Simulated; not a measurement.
**Surface energy of the TiN(111) slab, the mean of its two faces, with the listed reservoirs for the atoms in excess: levels of theory**

This concerns the surface energy of the TiN(111) slab, the mean of its two faces, with the listed reservoirs for the atoms in excess. Reaction: 5 TiN (rock salt) → cell A + 1/2 N2 (gas).

A: a slab of TiN (rock salt, Fm-3m) cut along (111), 9 atoms, hexagonal cell of 3.00 Å (7.8 Å²), symmetry P-3m1 within 0.02 Å, 9.6 Å thick under 16 Å of vacuum, in-plane vectors held at the crystal's; planes from bottom to top: Ti | N | Ti | N | Ti | N | Ti | N | Ti; all atoms within 0.5 Å of the crystal's sites, in a cell too small to show a reconstruction; partly filled levels (a metallic host or states in the gap) with PBE; spin state with PBE: parallel moments, net moment 1.0 μB a cell.

The program with PAW potentials; structures come from PBE relaxations, nuclei static, no net charge. The program runs with its PAW set soft_1. Other levels take these structures. The lattices are those relaxed with PBE, so at other levels the solids can be strained, which adds to the spread. A dispersion term (D3(BJ), or D4 for r2SCAN) was computed beside these levels and is taken off wherever the name lacks it. Space groups of crystals are read within 0.01 Å. No search over spin orders was made beyond those shown. The state moves with the level: A has a net moment of 0.8 μB with LDA and 1.0 μB with PBE. The state moves with the level: A has a net moment of 1.5 μB with r2SCAN+D4 and 1.0 μB with PBE.

```json
[
 {"Level": "PBE", "value (J/m²)": "5.22"},
 {"Level": "PBE+D3(BJ)", "value (J/m²)": "6.30"},
 {"Level": "LDA", "value (J/m²)": "6.30"},
 {"Level": "PBEsol", "value (J/m²)": "5.76"},
 {"Level": "RPBE", "value (J/m²)": "___"},
 {"Level": "r2SCAN+D4", "value (J/m²)": "___"}
]
```

### Question
Complete the blanks.

### Answer

- RPBE, value (J/m²): 4.70
- r2SCAN+D4, value (J/m²): 6.24

The levels shown span 1.60 J/m², from RPBE (4.70) to PBE+D3(BJ) (6.30).

Rough cost of one single point on cell A, against PBEsol's on the same shared machine and with each level's own mesh and cutoff: r2SCAN about 10 times.
